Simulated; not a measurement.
For YOF (R-3m, No. 166, 6 atoms in the cell; start mp-3637), LDA (PAW) gives:

| Quantity | Result |
|---|---|
| lattice parameter a | 3.738 Å |
| lattice parameter c | 18.574 Å |
| bulk modulus | 160 GPa |
| cohesive energy | 7.71 eV/atom |
| band gap | 4.96 eV |

Problem. What does PBEsol (plane waves, PAW) give for the same quantities?

Solution. 
- lattice constant a: 3.774 Å (rises by 1.0 %)
- lattice parameter c: 18.818 Å (grows by 1.3 %)
- bulk modulus: 144 GPa (shrinks by 10 %)
- cohesive energy: 7.07 eV/atom (falls by 0.64 eV/atom)
- band gap: 4.96 eV (is nearly the same)

Changes are worked out from the printed values.

Unless a cell is named, each level is at its own relaxed cell (LDA 12.48, PBEsol 12.90 Å³/atom).

Levels without +SOC have no spin–orbit coupling; where heavier elements are present it shifts gaps, mostly down, and can invert bands. Density-functional gaps are differences of (generalised) Kohn–Sham levels.

Caveats: the bulk modulus is −V dP/dV from two relaxed cells at ±2 % in volume (LDA, PBEsol); the relaxation could not lower the start's symmetry, so the cell can be a saddle point above a distorted one (LDA, PBEsol). The program's density-functional and Hartree–Fock values are scalar-relativistic unless marked +SOC, with PAW data made under PBE.

A start named mp-… is a Materials Project structure, which need not be a measured phase.

The program is a first-principles code.
